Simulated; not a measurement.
Output of an unnamed-code run (abridged):

```
WARN dft: RAYON_NUM_THREADS=1 ignored (pool sized by the plan → 1); use --threads N
Pseudopotentials: kind: paw
Pseudopotential: V, paw, valence charge 13
Pseudopotential: Bi, paw, valence charge 15
Pseudopotential: O, paw, valence charge 6
Crystal: 12 atoms, lattice volume = 155.467 Å³
Basis set: ecut = 420 eV, 3043 PW (Γ), exchange–correlation on 96×96×96 points (8 copies of the dense FFT grid, shifted against one another)
Bands: 64, of which v1, the nominal top of the filled ones, is band 52 counted from 1 (51 counted from 0)
Symmetry: 8 space group operations
Space group: I41/a (ITA 88), of the structure as read, at distance tolerance 5.4e-5 Å
k-points: 36 of 216
Initial density: superposition of atomic densities (chi_scale 0.1, normalization cell, long waves kept (reshape's long-wave potential 0.01 eV rms))
Initial wavefunctions: pseudopotential atomic-orbital guess
Eigensolver: davidson
Functional: x = pbe(κ = 0.804, μ = 0.2195149727645171), c = pbe(β = 0.06672455060314922)
SCF iter   1: F=—  HF=-35169.232307 eV  |F-HF|=—  |Δ(HF+E_count)|=         —  Δρ=7.86e-2  dr2=1.71e1  ethr=3.10e-3  ⟨swp⟩=4.0  Hψ=6676  notcnv=0  defer=283
all-band conjugate gradients solve this SCF's bands
preconditioner: auto → Resta (q_TF=auto, 2.551 Å⁻¹)
SCF iter   2: F=—  HF=-35167.949862 eV  |F-HF|=—  |Δ(HF+E_count)|=    1.28e0  Δρ=7.71e-2  dr2=9.29e0  ethr=3.10e-3  ⟨swp⟩=3.0  Hψ=4839  notcnv=0  defer=313
SCF iter   3: F=—  HF=-35166.722550 eV  |F-HF|=—  |Δ(HF+E_count)|=    1.23e0  Δρ=3.32e-2  dr2=2.16e0  ethr=3.10e-3  ⟨swp⟩=2.7  Hψ=4383  notcnv=0  defer=320
SCF iter   4: F=—  HF=-35166.524703 eV  |F-HF|=—  |Δ(HF+E_count)|=   1.98e-1  Δρ=1.30e-2  dr2=2.91e-1  ethr=2.08e-3  ⟨swp⟩=2.0  Hψ=2768  notcnv=0  defer=339
SCF iter   5: F=—  HF=-35166.531714 eV  |F-HF|=—  |Δ(HF+E_count)|=   7.01e-3  Δρ=3.28e-3  dr2=1.54e-2  ethr=2.80e-4  ⟨swp⟩=2.0  Hψ=2966  notcnv=0  defer=350
SCF iter   6: F=—  HF=-35166.541529 eV  |F-HF|=—  |Δ(HF+E_count)|=   9.82e-3  Δρ=5.94e-4  dr2=7.02e-4  ethr=1.48e-5  ⟨swp⟩=2.0  Hψ=3022  notcnv=0  defer=360
SCF iter   7: F=—  HF=-35166.542701 eV  |F-HF|=—  |Δ(HF+E_count)|=   1.17e-3  Δρ=3.23e-4  dr2=2.13e-4  ethr=6.75e-7  ⟨swp⟩=2.0  Hψ=3320  notcnv=0  defer=356
SCF iter   8: F=—  HF=-35166.542737 eV  |F-HF|=—  |Δ(HF+E_count)|=   3.64e-5  Δρ=8.51e-5  dr2=1.47e-5  ethr=2.05e-7  ⟨swp⟩=2.0  Hψ=2867  notcnv=0  defer=270
SCF iter   9: F=—  HF=-35166.542696 eV  |F-HF|=—  |Δ(HF+E_count)|=   4.05e-5  Δρ=1.67e-5  dr2=4.71e-7  ethr=1.41e-8  ⟨swp⟩=2.0  Hψ=2813  notcnv=0  defer=263
SCF iter  10: F=-35166.542697 eV  HF=-35166.542697 eV  |F-HF|=1.33e-8  |Δ(HF+E_count)|=   2.30e-7  Δρ=3.57e-6  dr2=2.42e-8  ethr=9.62e-11  ⟨swp⟩=10.1  Hψ=10960  notcnv=0
SCF 1 converged in 10 iterations: F = -35166.542697 eV  dr2 = 2.42e-8
SCF converged after 10 iterations
Free energy (F): -35166.542697 eV
Harris-Foulkes:  -35166.542697 eV  (|F-HF|=1.33e-8)
Internal energy: -35166.542697 eV  (E = F + TS)
E sigma→0 (E₀):  -35166.542697 eV
Fermi energy:    8.519630 eV
--- Per-component energies (eV) ---
  E_band       = -700.437769
  E_kinetic    = 2428.751627
  E_local      = -7752.883691  (includes V_loc(G=0)·N_el)
  E_nonlocal   = 1392.523306
  E_hartree    = 2925.773863
  E_xc         = -1108.319248
  E_vxc        = -1285.561279  (∫ρ·V_xc dr)
  E_paw        = -24862.392441  (= ΣΔE_a)
  E_vpaw       = -1334.818041  (= ΣTr[D̂ρ^β])
  E_aug_tail   = 0.008372  (compensation charges beyond the density's cutoff)
  E_ewald      = -8190.004485
  E_smearing   = -0.000000  (= −TS)
  E_closure    = -0.000000  (closes the sum)
  Σ components = -35166.542697   (vs F -35166.542697, Δ=0.00e0)
--- Forces (eV/Å), atoms counted from 1 ---
  atom   1  V      0.00000000     0.00000000     0.00000000
  atom   2  V     -0.00000000     0.00000000    -0.00000000
  atom   3  Bi     0.00000000     0.00000000     0.00000000
  atom   4  Bi    -0.00000000     0.00000000    -0.00000000
  atom   5  O     -0.17068226     0.30179182     0.20954876
  atom   6  O     -0.30179182    -0.17068226     0.20954876
  atom   7  O      0.17068226    -0.30179182     0.20954876
  atom   8  O      0.30179182     0.17068226     0.20954876
  atom   9  O      0.17068226    -0.30179182    -0.20954876
  atom  10  O      0.30179182     0.17068226    -0.20954876
  atom  11  O     -0.17068226     0.30179182    -0.20954876
  atom  12  O     -0.30179182    -0.17068226    -0.20954876
  max |Σ_I F_I| component: 8.33e-17 eV/Å
--- Stress (GPa, compression-positive) ---
       -0.136744       0.000000       0.000000
       -0.000000      -0.136744      -0.000000
        0.000000      -0.000000       0.521576
  P = ⅓ Tr σ = 0.0827 GPa (0.827 kbar)
  The stress holds the Pulay correction. Without it, at fixed plane waves, as pw.x and ABINIT print it: P = -0.3185 GPa
--- Band table (eV; the first three rows and the last of 36) ---
  k-point 0: bands = ["-55.7899", "-55.7892", "-29.7071", "-29.7071", "-29.7051", "-29.7051", "-29.6931", "-29.6829", "-13.5166", "-13.4712", "-13.4712", "-13.4621", "-13.4575", "-13.4494", "-13.4448", "-13.4448", "-13.4443", "-13.4173", "-9.5144", [...]
  k-point 1: bands = ["-55.7898", "-55.7893", "-29.7072", "-29.7070", "-29.7055", "-29.7053", "-29.6921", "-29.6834", "-13.5180", "-13.4754", "-13.4732", "-13.4691", "-13.4531", "-13.4473", "-13.4434", "-13.4432", "-13.4409", "-13.4152", "-9.3702", [...]
  k-point 2: bands = ["-55.7897", "-55.7894", "-29.7072", "-29.7068", "-29.7063", "-29.7058", "-29.6899", "-29.6850", "-13.5208", "-13.4975", "-13.4706", "-13.4621", "-13.4598", "-13.4445", "-13.4424", "-13.4412", "-13.4304", "-13.4131", "-8.9849", [...]
  k-point 35: bands = ["-55.7896", "-55.7896", "-29.7088", "-29.7088", "-29.7034", "-29.7034", "-29.6880", "-29.6880", "-13.5068", "-13.5068", "-13.5022", "-13.5022", "-13.4522", "-13.4522", "-13.4185", "-13.4185", "-13.4072", "-13.4072", "-9.0694", [...]
```

The structure:

```
CELL_PARAMETERS angstrom
     -2.58001     2.58001     5.83896
      2.58001    -2.58001     5.83896
      2.58001     2.58001    -5.83896
ATOMIC_POSITIONS crystal
  V  0.50000 0.50000 0.00000
  V  0.25000 0.75000 0.50000
  Bi 0.00000 0.00000 0.00000
  Bi 0.75000 0.25000 0.50000
  O  0.17085 0.56190 0.89101
  O  0.31190 0.92089 0.89105
  O  0.67089 0.27984 0.10899
  O  0.02984 0.42085 0.10895
  O  0.57915 0.68810 0.60899
  O  0.43810 0.32911 0.60895
  O  0.07911 0.97016 0.39101
  O  0.72016 0.82915 0.39105
```

Reconstruct the input of this run.

Other spellings and defaults could give the same log, and not every line can be read from it. The input that was run (DFT, PBE, plane waves, PAW files):

Unnamed-code input:
```yaml
crystal:
  lattice:
    - [-2.580007, 2.580007, 5.838956]
    - [2.580007, -2.580007, 5.838956]
    - [2.580007, 2.580007, -5.838956]
  atoms:
    - { symbol: V, position_ang: [0.000000, 0.000000, 5.838956] }
    - { symbol: V, position_ang: [2.580007, 0.000000, 2.919478] }
    - { symbol: Bi, position_ang: [0.000000, 0.000000, 0.000000] }
    - { symbol: Bi, position_ang: [0.000000, 2.580007, 2.919478] }
    - { symbol: O, position_ang: [3.307724, 1.289900, -0.924073] }
    - { symbol: O, position_ang: [3.870114, 0.727717, 1.995405] }
    - { symbol: O, position_ang: [-0.727717, 1.290107, 4.914883] }
    - { symbol: O, position_ang: [1.289900, -0.727717, 1.995405] }
    - { symbol: O, position_ang: [1.852290, 1.290107, 3.843551] }
    - { symbol: O, position_ang: [1.289900, 1.852290, 0.924073] }
    - { symbol: O, position_ang: [3.307724, -1.290107, 3.843551] }
    - { symbol: O, position_ang: [1.290107, 0.727717, 6.763029] }
basis:
  ecutwfc: 420.0 eV
kpoints:
  mp_grid:
    grid: [6, 6, 6]
hamiltonian:
  xc: pbe
  pseudopotentials:
    paw: { folder: ./paw }
    kind: paw
scf:
  occupations:
    method: fixed
output:
  forces: true
  eigenvalues: true
  stress: true
```

The starting cell comes from a database of computed structures (which also holds hypothetical and non-ambient phases and stackings), without a prior relaxation at this level. Its lattice was rescaled by a random factor within 2.5 % of one. Spin-orbit coupling is off. The unnamed code's pressure includes its estimate of the finite-basis (Pulay) stress.

The unnamed code is an electronic-structure program.
